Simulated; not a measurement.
Consider Li vacancy in Li2S (Fm-3m), charge state -1. Computed with PBE, PAW (plane waves to 420 eV).

Cell of 96 host sites held at the relaxed PBE lattice; the Γ point alone; Fermi-Dirac width 0.01 eV, spin-restricted; finite-size errors left in. Energies are static. The charge state is imposed; whether it is stable for some Fermi level was not computed. Forms of the defect that were not tried may lie lower.

Barriers: single points on a 2×2×2 k-point mesh shifted by half a step at the bands' geometries.

Relaxed starting cell (atoms counted from 1):

```xyz
95
Lattice="11.4108 0.0000 0.0000 0.0000 11.4108 0.0000 0.0000 0.0000 11.4108" Properties=species:S:1:pos:R:3 pbc="T T T"
Li     1.4225     1.4224     9.9853
Li     1.4226     7.1248     4.2812
Li     1.4227     7.1279     9.9870
Li     7.1253     1.4217     4.2804
Li     7.1281     1.4224     9.9856
Li     7.1284     7.1272     4.2810
Li     7.1281     7.1276     9.9861
Li     1.4225     4.0838     4.2809
Li     1.4220     4.2691     9.9868
Li     1.4227    10.1657     4.2810
Li     1.4229     9.9864     9.9870
Li     7.1287     4.2685     4.2802
Li     7.1276     4.2764     9.9858
Li     7.1273     9.9860     4.2809
Li     7.1281     9.9786     9.9860
S     -0.0014    -0.0023     0.0105
S     -0.0775    -0.0782     5.7797
S     -0.0104     5.7173    -0.0136
S     -0.0023     5.6923     5.7057
S      5.7178    -0.0107    -0.0143
S      5.6920    -0.0026     5.7052
S      5.7025     5.7019     0.0010
S      5.7174     5.7164     5.7137
Li     1.3890     4.2756     1.4279
Li     1.4545     4.2753     7.1353
Li     1.4573     9.9801     1.4283
Li     1.3889     9.9790     7.1348
Li     7.1132     4.2695     1.4329
Li     7.1423     4.2692     7.1277
Li     7.1432     9.9852     1.4334
Li     7.1126     9.9853     7.1283
Li     1.4228     1.4218     1.6168
Li     1.4212     1.4212     6.9426
Li     1.4233     7.1279     1.4345
Li     1.4220     7.1269     7.1283
Li     7.1280     1.4222     1.4337
Li     7.1273     1.4219     7.1271
Li     7.1283     7.1271     1.4267
Li     7.1279     7.1274     7.1347
S     -0.0775     2.9209     2.7811
S     -0.0024     2.8465     8.5515
S     -0.0011     8.5621     2.8569
S     -0.0104     8.5381     8.5764
S      5.6929     2.8464     2.8561
S      5.7169     2.8551     8.5755
S      5.7177     8.5374     2.8481
S      5.7022     8.5530     8.5605
Li     4.2758     1.3895     1.4268
Li     4.2747     1.4554     7.1346
Li     4.2703     7.1129     1.4336
Li     4.2700     7.1418     7.1283
Li     9.9799     1.4545     1.4268
Li     9.9800     1.3888     7.1339
Li     9.9863     7.1422     1.4340
Li     9.9856     7.1130     7.1291
Li     4.2613     4.2615     1.4413
Li     4.2960     4.2964     7.1552
Li     4.2982     9.9593     1.4072
Li     4.2607     9.9934     7.1204
Li     9.9592     4.2959     1.4065
Li     9.9934     4.2610     7.1199
Li     9.9950     9.9935     1.4417
Li     9.9591     9.9587     7.1551
S      2.9229    -0.0777     2.7819
S      2.8464    -0.0023     8.5513
S      2.8469     5.6918     2.8566
S      2.8552     5.7169     8.5762
S      8.5622    -0.0024     2.8564
S      8.5384    -0.0108     8.5755
S      8.5390     5.7168     2.8480
S      8.5534     5.7019     8.5605
Li     4.2763     4.2738     4.3139
Li     4.2697     4.2695    10.0011
Li     4.2755     9.9772     4.2484
Li     4.2702     9.9858     9.9715
Li     9.9810     4.2753     4.2476
Li     9.9857     4.2702     9.9715
Li     9.9797     9.9791     4.3135
Li     9.9860     9.9858    10.0014
Li     4.0859     1.4211     4.2816
Li     4.2691     1.4222     9.9860
Li     4.2694     7.1258     4.2809
Li     4.2767     7.1276     9.9865
Li    10.1651     1.4214     4.2803
Li     9.9868     1.4223     9.9862
Li     9.9868     7.1275     4.2815
Li     9.9791     7.1278     9.9868
S      2.8466     2.8465     0.0101
S      2.9215     2.9218     5.7810
S      2.8562     8.5383    -0.0135
S      2.8465     8.5610     5.7056
S      8.5384     2.8552    -0.0143
S      8.5622     2.8458     5.7046
S      8.5537     8.5533     0.0014
S      8.5383     8.5381     5.7139
```
Cell charge -1.

End state 1 differs by these moves (Å; atoms that move under 0.08 Å are left out):

```tsv
atom	element	Δx	Δy	Δz
1	Li	0.00	0.00	-0.18
8	Li	0.03	0.19	0.00
10	Li	-0.03	-0.18	0.00
17	S	0.00	0.00	-0.15
25	Li	-0.03	-0.19	0.00
27	Li	0.03	0.19	0.00
32	Li	0.00	0.00	-0.19
33	Li	0.00	0.00	-2.47
40	S	0.08	-0.07	0.08
41	S	-0.07	0.08	0.08
49	Li	-0.19	-0.03	0.00
53	Li	0.19	0.03	0.00
64	S	-0.08	0.08	0.08
65	S	0.08	-0.07	0.08
80	Li	0.19	0.03	0.00
84	Li	-0.19	-0.03	0.00
89	S	0.00	0.00	-0.15
```

**Question.** Give the forward and backward barriers to end state 1 at the level PBE, PAW.

**Answer.** forward 0.30 eV, backward 0.30 eV; at the saddle point atom 33 has neighbours 2 S at 2.24 Å. The saddle point's order was not checked, and it lies on a symmetry element of the cell, where a band can be held.
